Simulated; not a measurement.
## Effect of Ge on a C site, symmetric start on C

Base system: a 16-atom supercell of C in the diamond structure (space group Fd-3m, No. 227; a = 3.572 Å) at its relaxed geometry.

One thing is altered: one C atom is replaced by Ge, atoms relaxed at fixed cell.

Computed with PBE/PAW, scalar-relativistic without spin-orbit coupling. Settings: 6×6×6 k-points, 0.01 eV Fermi–Dirac smearing.

| quantity | base | changed | shift |
|---|---|---|---|
| pressure | 0.0 GPa | 60.4 GPa | +60.4 GPa |
| largest displacement of a host atom from its site in the perfect cell | – | 0.16 Å | – |
| mean distance from the defect site to its nearest host atoms | 1.55 Å | 1.70 Å | +0.157 Å |

Final structure:

```
GeC15
1.0
    0.00000     3.57157     3.57157
    3.57157     0.00000     3.57157
    3.57157     3.57157     0.00000
Ge C
1 15
Direct
  0.25000   0.25000   0.25000
  0.25331   0.25331   0.74669
  0.25331   0.74669   0.25331
  0.25331   0.74669   0.74669
  0.74669   0.25331   0.25331
  0.74669   0.25331   0.74669
  0.74669   0.74669   0.25331
  0.75000   0.75000   0.75000
  0.38770   0.38770   0.38770
  0.38770   0.38770   0.83689
  0.38770   0.83689   0.38770
  0.37705   0.87432   0.87432
  0.83689   0.38770   0.38770
  0.87432   0.37705   0.87432
  0.87432   0.87432   0.37705
  0.87432   0.87432   0.87432
```

Other magnetic orders, which the real material may have, were not ruled out. The cell is small, so the values are those of an ordered compound at a high defect concentration; dilute-limit values will differ. The defect started on the symmetric site and kept its symmetry, so it may sit on a saddle. Seeded moments were not kept for Ge on a C site. The defect cell is spin-polarised and ends with 0.0 μB.
